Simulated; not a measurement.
A relaxation of the atoms of CaB₆ (P4mm, 7 atoms in the cell) with the program.

Computed with PBE (plane waves, PAW).

The change in words: one atom moved by 0.15 angstrom; relax: default → atoms; relax.f_tol: default → 0.05 eV/Å. Reference geometry:
```xyz
7
Lattice="4.1707 0.0000 0.0000 0.0000 4.1707 0.0000 0.0000 0.0000 4.1707" Properties=species:S:1:pos:R:3 pbc="T T T"
Ca     0.0000     0.0000     0.0000
B      3.3283     2.0854     2.0854
B      2.0854     0.8425     2.0854
B      2.0854     3.3283     2.0854
B      0.8425     2.0854     2.0854
B      2.0854     2.0854     3.3283
B      2.0854     2.0854     0.8425
```

Reference input (self-consistent single point, DFT, PBE, plane waves, default PAW files): basis.ecutwfc = 420 eV; kpoints.mp_grid.grid = 6 6 6; hamiltonian.xc = pbe; hamiltonian.pseudopotentials = {kind: paw} (the program's default PAW files); scf.occupations.method = fermi_dirac; scf.occupations.width = 0.05 eV. This run's input differs from it in these lines:

```diff
@@ -7,3 +7,3 @@
   atoms:
-    - { symbol: Ca, position_ang: [0.000000, 0.000000, 0.000000] }
+    - { symbol: Ca, position_ang: [0.000000, 0.000000, 0.150001] }
     - { symbol: B, position_ang: [3.328259, 2.085375, 2.085375] }
@@ -27,2 +27,4 @@
     width: 0.05
+relax:
+  f_tol: 0.05
 output:
```

The program printed (abridged):

```
   [... SCF lines of the steps left out ...]
relax step   1: F+E_penalty+E_count = -2755.18925513 eV  Δ(F+E_penalty+E_count) = +0.000e0 eV  max|allowed force component| = 1.829e-1 eV/Å  Δτ_max = 0.0000 Å  (6 SCF iters, dr2 threshold 6.25e-5 eV, accepted)
relax step   2: F+E_penalty+E_count = -2755.20251111 eV  Δ(F+E_penalty+E_count) = -1.326e-2 eV  max|allowed force component| = 2.815e-2 eV/Å  Δτ_max = 0.1439 Å  (7 SCF iters, accepted)
the relaxation is at rest under the 8 symmetry operations that the run kept from its start: a minimum is not shown …
Free energy (F): -2755.202511 eV
Internal energy: -2755.199752 eV  (E = F + TS)
E sigma→0 (E₀):  -2755.201131 eV
Entropy (-TS):   -0.002759 eV (-0.394 meV/atom)
Fermi energy:    8.201713 eV
--- Forces (eV/Å), atoms counted from 1 ---
  atom   1  Ca    -0.00000000     0.00000000     0.02150206
  atom   2  B      0.01091896     0.00000000    -0.01506790
  atom   3  B      0.00000000    -0.01091896    -0.01506790
  atom   4  B      0.00000000     0.01091896    -0.01506790
  atom   5  B     -0.01091896     0.00000000    -0.01506790
  atom   6  B      0.00000000     0.00000000     0.01063421
   [... lines left out ...]
    - { symbol: B, position: [0.49999999999999994, 0.797930813322568, 0.5058154510067572] }
    - { symbol: B, position: [0.20206918667743212, 0.49999999999999994, 0.5058154510067572] }
    - { symbol: B, position: [0.49999999999999994, 0.49999999999999994, 0.8036448227739976] }
    - { symbol: B, position: [0.49999999999999994, 0.49999999999999994, 0.2075847059213845] }
```

The run converged.  The full log also holds: “iter 4 did not close the SCF: its close was put off for the readings that it lacked (scf_convergence_deferred on its scf_iter line)”. The full log also holds: “iter 5 did not close the SCF: its close was put off for the readings that it lacked (scf_convergence_deferred on its scf_iter line)”.

Summary of the result:
Free energy E − TS (on the zero of these files): -2755.2025 eV
Pressure: -2.45 GPa
Largest force (vector length): 0.028 eV/Å
Relaxation steps: 2

The starting cell has typed, rounded lattice constants, without a prior relaxation at this level. Its lattice was rescaled by up to half a per cent. For this run, on top of that: one atom moved by 0.15 angstrom. The relaxation keeps the symmetry of its start, so its end need not be a minimum. The program's pressure includes its estimate of the finite-basis (Pulay) stress.

Keys are those of the program.
